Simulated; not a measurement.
Computed with PBE (plane waves to 420 eV, PAW).

Plane-averaged electrostatic potential energy along the normal, in eV from the Fermi level, for Cl on the 1x1 (0001) surface of Ti2AlC (cut with top plane Al), one in a 1x1 cell, started at the site 'hollow Al-Al-Al over C at depth 3.4 Å':

(z (Å), V (eV)): (5.28, 4.20); (5.57, 4.20); (5.87, 4.19); (6.16, 4.19); (6.45, 4.18); (6.75, 4.16); (7.04, 4.11); (7.33, 4.02); (7.63, 3.83); (7.92, 3.46); (8.21, 2.73); (8.51, 1.37); (8.80, -1.20); (9.09, -4.56); (9.39, -5.96); (9.68, -6.02); (9.97, -5.60); (10.27, -4.06); (10.56, -1.35); (10.85, -0.77); (11.15, -3.60); (11.44, -8.05); (11.73, -10.86); (12.03, -11.13); (12.32, -9.37); (12.61, -8.10); (12.91, -9.10); (13.20, -9.38); (13.49, -8.47); (13.79, -9.38); (14.08, -11.05); (14.37, -10.80); (14.67, -8.01); (14.96, -3.43); (15.25, -0.25); (15.55, -0.38); (15.84, -3.04); (16.13, -5.04); (16.43, -5.51); (16.72, -5.39); (17.01, -4.31); (17.31, -1.57); (17.60, 0.04); (17.89, -1.39); (18.19, -5.77); (18.48, -9.69); (18.77, -11.21); (19.07, -10.32); (19.36, -8.47); (19.65, -8.66); (19.95, -9.70); (20.24, -8.80); (20.53, -8.77); (20.83, -10.56); (21.12, -11.23); (21.41, -9.53); (21.71, -5.44); (22.00, -1.24); (22.29, -0.26); (22.59, -2.39); (22.88, -4.87); (23.17, -5.95); (23.47, -6.43); (23.76, -6.15); (24.05, -4.37); (24.35, -4.67); (24.64, -8.33); (24.93, -10.48); (25.23, -9.15); (25.52, -4.42); (25.81, 1.01); (26.11, 3.35); (26.40, 4.17); (26.69, 4.46); (26.99, 4.57); (27.28, 4.61); (27.57, 4.63); (27.87, 4.63); (28.16, 4.64); (28.45, 4.64); (28.75, 4.64); (29.04, 4.64); (29.33, 4.64)

Set-up: 10 atoms, 13.7 Å thick at the start under the adsorbate; mesh 10x10x1; 0.1 eV smearing; dipole correction on; 4 atoms held, the rest relaxed; held to the start's symmetry, so lower structures may exist; no spin, no spin-orbit, no U, no dispersion correction. At the end it is bonded to Al. In PBE it is, or lies within 0.03 eV of, the lowest of the starts that converged.

The surface cell has an area of 8.14 Å². What dipole along the normal does the step between the two vacuum levels imply?

the top vacuum level lies 0.44 eV above the bottom one; p = −ε₀ A ΔV (ε₀ = 0.005526 e/(V·Å)) gives -0.02 e·Å a cell.
